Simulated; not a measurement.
# Mg2Ge: response to strain

The parent structure is Mg2Ge in the anti-fluorite structure (space group Fm-3m, No. 225; a = 6.364 Å). Axes: x, y, z lie along the cube axes.

Strains are applied to the cell and any free atomic positions relax.

The values are results of PBEsol (PAW, no SOC), not measurements.

Notes on the quantities. energy relative to the base: free energy F.

```json
[
 {"variant": "base", "energy relative to the base": "0 meV/atom", "band gap": "0.08 eV", "shortest interatomic distance": "2.756 Å", "pressure": "0.0 GPa"},
 {"variant": "isotropic strain −1.42 %", "energy relative to the base": "+6.7 meV/atom", "band gap": "zero", "shortest interatomic distance": "2.717 Å", "pressure": "2.5 GPa"},
 {"variant": "isotropic strain +0.54 %", "energy relative to the base": "+0.9 meV/atom", "band gap": "0.10 eV", "shortest interatomic distance": "2.771 Å", "pressure": "-0.82 GPa"},
 {"variant": "uniaxial strain ε_zz = +4.73 %", "energy relative to the base": "?", "band gap": "zero", "shortest interatomic distance": "?", "pressure": "?"},
 {"variant": "tensor shear ε_xz = +2.74 %", "energy relative to the base": "+8.5 meV/atom", "band gap": "zero", "shortest interatomic distance": "2.716 Å", "pressure": "0.1 GPa"}
]
```

Problem. Complete the table.

Solution. 
- uniaxial strain ε_zz = +4.73 %, energy relative to the base: +16 meV/atom
- uniaxial strain ε_zz = +4.73 %, shortest interatomic distance: 2.800 Å
- uniaxial strain ε_zz = +4.73 %, pressure: -2.2 GPa

No phonon test of stability was made. The final runs are not spin-polarised. Gaps under 0.05 eV, about the width of the smearing, are given as zero. The zero or small gap of Mg2Ge can change with the level of theory.
